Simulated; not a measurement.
## (Li,Mg)(Nb,Ti)O3: Li3MgNb3TiO12

A 40-atom cell of (Li,Mg)(Nb,Ti)O3 started in the LiNbO3 type structure, site fractions Li 0.750, Mg 0.250, Nb 0.750, Ti 0.250, short-range order +0.11 in the first shell of the mixed sites (0 is random, a negative value favours unlike neighbours), space group P1 at the end.

These are PBE (plane waves to 420 eV, PAW) values and carry that method's errors. No spin–orbit coupling; the runs are not spin-polarised; PBE gaps are too small against experiment. Its k-point mesh 3×3×3, Fermi–Dirac width 0.01 eV.

```
Quantity                                                                              Result
----------------------------------------------  --------------------------------------------
volume per atom                                                                     10.84 Å³
Nb–O bonds                                      2.021 Å on average, from 1.851 to 2.230 (36)
Li–O bonds                                      2.155 Å on average, from 2.000 to 2.360 (32)
Li–Nb bonds                                     3.222 Å on average, from 2.977 to 3.505 (32)
Mg–O bonds                                      2.121 Å on average, from 2.044 to 2.251 (12)
PBE gap over the mesh and listed points off it                                       3.31 eV
```

```
CELL_PARAMETERS angstrom
      0.00444    -5.96688    -4.67118
     -5.16065     2.97610    -4.65679
      5.20155     2.99458    -4.69043
ATOMIC_POSITIONS crystal
  Li 0.78358 0.76403 0.28676
  Mg 0.79325 0.29381 0.78207
  Li 0.26727 0.77082 0.77406
  Li 0.27182 0.29231 0.28571
  Li 0.26325 0.29122 0.77624
  Li 0.28188 0.77201 0.28838
  Li 0.78930 0.29472 0.28467
  Mg 0.79028 0.77290 0.78271
  Nb 0.48668 0.49955 0.00686
  Nb 0.50246 0.00050 0.49935
  Ti 0.00521 0.50200 0.49714
  Nb 0.00550 0.99158 0.00163
  Nb 0.00335 0.99888 0.49295
  Ti 0.00081 0.49655 0.00921
  Nb 0.49535 0.00233 0.00292
  Nb 0.49373 0.50136 0.50155
  O  0.73406 0.04172 0.41185
  O  0.72796 0.53674 0.91055
  O  0.23741 0.03764 0.91095
  O  0.23548 0.53656 0.41689
  O  0.91286 0.73470 0.53821
  O  0.91663 0.23066 0.02816
  O  0.41416 0.73703 0.04334
  O  0.41438 0.23173 0.54442
  O  0.04528 0.91363 0.23448
  O  0.02981 0.41743 0.72598
  O  0.55028 0.90931 0.73167
  O  0.53916 0.41451 0.23427
  O  0.03913 0.23217 0.41672
  O  0.02906 0.73504 0.91348
  O  0.54925 0.23297 0.91008
  O  0.53787 0.73527 0.41236
  O  0.23585 0.91452 0.53966
  O  0.23586 0.41531 0.03515
  O  0.73216 0.91139 0.03466
  O  0.72887 0.41305 0.54179
  O  0.90828 0.03808 0.73177
  O  0.92043 0.53359 0.23058
  O  0.41564 0.04634 0.23315
  O  0.41322 0.54284 0.73442
```
